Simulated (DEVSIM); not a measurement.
Device: Schottky contact on n-type CdTe, at 300 K.

```
layer (left to right)  material  thickness (μm)  Nd (cm⁻³)  τn (s)  τp (s)
---------------------  --------  --------------  ---------  ------  ------
1                          CdTe            7.00     1.1e16    3e-9    3e-9
```

Left contact: Schottky, work function 5.47 eV, emission velocity 6.6e6 cm/s. Right contact: ohmic. Voltage is applied to the left contact. Recombination: SRH at mid-gap, Auger. Mobility is μmin + (μ − μmin)/(1 + (N/Nref)^α).

This is a model device: material constants are rounded textbook-type values typed into the input, and sizes, dopings and lifetimes were drawn at random. Values at 300 K.

```tsv
parameter	CdTe
gap (eV)	1.5
affinity (eV)	4.28
permittivity	10.2
Nc (cm⁻³)	8e17
Nv (cm⁻³)	1.8e19
μn (cm²/Vs)	1000
μp (cm²/Vs)	80
μn,min	100
μp,min	10
Nref,n	1e17
Nref,p	1e17
αn	0.6
αp	0.6
Cn (cm⁶/s)	1e-30
Cp (cm⁶/s)	1e-30
```

Simulated with DEVSIM: 1D drift-diffusion, Boltzmann statistics, complete ionisation; no tunnelling, impact ionisation, image-force lowering or self-heating. Metal contacts follow the ideal Schottky-Mott rule: no Fermi-level pinning, no interface dipoles.

**Question.** Tabulate band edges, carrier densities and field at -5.0 V on the left contact.

**Answer.** Energies count from the Fermi level of the right contact; mesh points crowd at the junctions.

| x (μm) | Ec (eV) | Ev (eV) | n (cm⁻³) | p (cm⁻³) | field (V/cm) |
|---|---|---|---|---|---|
| 0.000 | 6.190 | 4.690 | < 1e2 | 1.1e14 | -150000 |
| 0.01358 | 5.983 | 4.483 | < 1e2 | 3.7e10 | -150000 |
| 0.03245 | 5.701 | 4.201 | < 1e2 | 690000 | -150000 |
| 0.06427 | 5.242 | 3.742 | < 1e2 | 840 | -140000 |
| 0.1318 | 4.333 | 2.833 | < 1e2 | 800 | -130000 |
| 0.2195 | 3.286 | 1.786 | < 1e2 | 730 | -110000 |
| 0.3564 | 1.951 | 0.451 | < 1e2 | 570 | -84000 |
| 0.6471 | 0.329 | -1.171 | 2.4e12 | < 1e2 | -27000 |
| 1.024 | 0.111 | -1.389 | 1.1e16 | < 1e2 | -10 |
| 1.548 | 0.111 | -1.389 | 1.1e16 | < 1e2 | ≈ 0 |
| 2.432 | 0.111 | -1.389 | 1.1e16 | < 1e2 | ≈ 0 |
| 4.146 | 0.111 | -1.389 | 1.1e16 | < 1e2 | ≈ 0 |
| 5.182 | 0.111 | -1.389 | 1.1e16 | < 1e2 | ≈ 0 |
| 5.845 | 0.111 | -1.389 | 1.1e16 | < 1e2 | ≈ 0 |
| 6.355 | 0.111 | -1.389 | 1.1e16 | < 1e2 | ≈ 0 |
| 6.596 | 0.111 | -1.389 | 1.1e16 | < 1e2 | ≈ 0 |
| 6.739 | 0.111 | -1.389 | 1.1e16 | < 1e2 | ≈ 0 |
| 6.841 | 0.111 | -1.389 | 1.1e16 | < 1e2 | ≈ 0 |
| 6.921 | 0.111 | -1.389 | 1.1e16 | < 1e2 | ≈ 0 |
| 6.958 | 0.111 | -1.389 | 1.1e16 | < 1e2 | ≈ 0 |
| 6.982 | 0.111 | -1.389 | 1.1e16 | < 1e2 | ≈ 0 |
| 7.000 | 0.111 | -1.389 | 1.1e16 | < 1e2 | ≈ 0 |
